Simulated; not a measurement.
Start of a relaxation of Cd(Te,O) alloy cell Cd8OTe7 (zinc blende start), prepared with a machine-learned potential:

```yaml
crystal:
  lattice:
    - [0.00000, 6.39004, 6.39004]
    - [6.39004, 0.00000, 6.39004]
    - [6.39004, 6.39004, 0.00000]
  atoms:
    - { symbol: Cd, position: [0.02199, 0.93403, 0.02199] }
    - { symbol: Cd, position: [0.01135, 0.99622, 0.49622] }
    - { symbol: Cd, position: [0.02199, 0.52199, 0.02199] }
    - { symbol: Cd, position: [0.02199, 0.52199, 0.43403] }
    - { symbol: Cd, position: [0.49622, 0.99622, 0.01135] }
    - { symbol: Cd, position: [0.49622, 0.99622, 0.49622] }
    - { symbol: Cd, position: [0.43403, 0.52199, 0.02199] }
    - { symbol: Cd, position: [0.49622, 0.51135, 0.49622] }
    - { symbol: Te, position: [0.11153, 0.13847, 0.11153] }
    - { symbol: Te, position: [0.11153, 0.13847, 0.63847] }
    - { symbol: O, position: [0.12500, 0.62500, 0.12500] }
    - { symbol: Te, position: [0.11153, 0.61153, 0.63847] }
    - { symbol: Te, position: [0.63847, 0.13847, 0.11153] }
    - { symbol: Te, position: [0.62500, 0.12500, 0.62500] }
    - { symbol: Te, position: [0.63847, 0.61153, 0.11153] }
    - { symbol: Te, position: [0.63847, 0.61153, 0.63847] }
```

Level of theory: PBE (plane waves to 420 eV, PAW). Spin–orbit coupling is left out. Its k-point mesh 4×4×4, Fermi–Dirac width 0.01 eV.

Held fixed: nothing of the cell; free forces relaxed under 0.03 eV/Å.

### Question
What does it relax into, and how much energy is released?

### Answer
The energy falls by 0.242 eV, and the end has space group F-43m, which the start had and the run cannot lower.

```yaml
crystal:
  lattice:
    - [0.00000, 6.42836, 6.42836]
    - [6.42836, 0.00000, 6.42836]
    - [6.42836, 6.42836, 0.00000]
  atoms:
    - { symbol: Cd, position: [0.01963, 0.94111, 0.01963] }
    - { symbol: Cd, position: [0.00543, 0.99819, 0.49819] }
    - { symbol: Cd, position: [0.01963, 0.51963, 0.01963] }
    - { symbol: Cd, position: [0.01963, 0.51963, 0.44111] }
    - { symbol: Cd, position: [0.49819, 0.99819, 0.00543] }
    - { symbol: Cd, position: [0.49819, 0.99819, 0.49819] }
    - { symbol: Cd, position: [0.44111, 0.51963, 0.01963] }
    - { symbol: Cd, position: [0.49819, 0.50543, 0.49819] }
    - { symbol: Te, position: [0.12018, 0.12982, 0.12018] }
    - { symbol: Te, position: [0.12018, 0.12982, 0.62982] }
    - { symbol: O, position: [0.12500, 0.62500, 0.12500] }
    - { symbol: Te, position: [0.12018, 0.62018, 0.62982] }
    - { symbol: Te, position: [0.62982, 0.12982, 0.12018] }
    - { symbol: Te, position: [0.62500, 0.12500, 0.62500] }
    - { symbol: Te, position: [0.62982, 0.62018, 0.12018] }
    - { symbol: Te, position: [0.62982, 0.62018, 0.62982] }
```
